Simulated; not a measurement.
# BaZrO3: response to strain

Take BaZrO3 in the cubic perovskite structure (space group Pm-3m, No. 221) as the base.

```
CELL_PARAMETERS angstrom
      4.22716     0.00000     0.00000
      0.00000     4.22716     0.00000
      0.00000     0.00000     4.22716
ATOMIC_POSITIONS crystal
  Ba 0.00000 0.00000 0.00000
  Zr 0.50000 0.50000 0.50000
  O  0.50000 0.00000 0.50000
  O  0.00000 0.50000 0.50000
  O  0.50000 0.50000 0.00000
```

Cartesian axes are those of the cell as printed.

Strains are applied to the cell and any free atomic positions relax; under biaxial strain the out-of-plane vector relaxes too.

All numbers come from Kohn–Sham DFT with the PBE functional, run with PAW and 420 eV plane waves, no spin-orbit coupling.

Candidates:
(a) biaxial strain −1.50 %, plane normal [111], relaxed out of plane
(b) biaxial strain −2.50 %, plane normal [111], relaxed out of plane
(c) biaxial strain −0.50 %, plane normal [111], relaxed out of plane
(d) biaxial strain −2.00 %, plane normal [111], relaxed out of plane
(e) biaxial strain −1.00 %, plane normal [111], relaxed out of plane

Order them by out-of-plane strain, highest first.

(b) biaxial strain −2.50 %, plane normal [111], relaxed out of plane (+1.94 %), (d) biaxial strain −2.00 %, plane normal [111], relaxed out of plane (+1.53 %), (a) biaxial strain −1.50 %, plane normal [111], relaxed out of plane (+1.13 %), (e) biaxial strain −1.00 %, plane normal [111], relaxed out of plane (+0.74 %), (c) biaxial strain −0.50 %, plane normal [111], relaxed out of plane (+0.37 %)

Whether these cells are dynamically stable was not tested.
